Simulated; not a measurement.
# Effect of Pb on a Se site, symmetric start on ZnSe

Base system: a 16-atom supercell of ZnSe in the zinc blende structure (space group F-43m, No. 216; a = 5.634 Å) at its relaxed geometry.

Now apply this change: a neutral Pb on a Se site, symmetric start, atoms relaxed at fixed cell.

Method: PBEsol, no spin-orbit coupling. Settings: 4×4×4 k-points, 0.01 eV Fermi–Dirac smearing.

| quantity | base | changed | shift |
|---|---|---|---|
| pressure | 0.0 GPa | 2.5 GPa | +2.5 GPa |
| energy gained by relaxation | – | 0.36 eV | – |
| largest displacement of a host atom from its site in the perfect cell | – | 0.14 Å | – |
| mean distance from the defect site to its nearest host atoms | 4.61 bohr | 4.87 bohr | +0.26 bohr |

Final structure:

```
CELL_PARAMETERS angstrom
      0.00000     5.63351     5.63351
      5.63351     0.00000     5.63351
      5.63351     5.63351     0.00000
ATOMIC_POSITIONS crystal
  Pb 0.37500 0.37500 0.37500
  Se 0.37342 0.37342 0.87658
  Se 0.37342 0.87658 0.37342
  Se 0.37342 0.87658 0.87658
  Se 0.87658 0.37342 0.37342
  Se 0.87658 0.37342 0.87658
  Se 0.87658 0.87658 0.37342
  Se 0.87500 0.87500 0.87500
  Zn 0.99947 0.99947 0.99947
  Zn 0.99947 0.99947 0.50159
  Zn 0.99947 0.50159 0.99947
  Zn 0.97906 0.50698 0.50698
  Zn 0.50159 0.99947 0.99947
  Zn 0.50698 0.97906 0.50698
  Zn 0.50698 0.50698 0.97906
  Zn 0.50698 0.50698 0.50698
```

Cost of the whole job for the changed cell (relaxation, final SCF and bands): about 4 core-minutes (a rough figure).

Other magnetic orders, which the real material may have, were not ruled out. In so small a cell the defect repeats every few ångströms: this is an ordered compound, not a dilute defect. The mesh was chosen for an insulator and is coarse for the gapless case. The defect started on the symmetric site and kept its symmetry, so it may sit on a saddle. The defect cell is spin-polarised and ends with 0.3 μB, a fractional moment that hangs on the mesh and smearing.
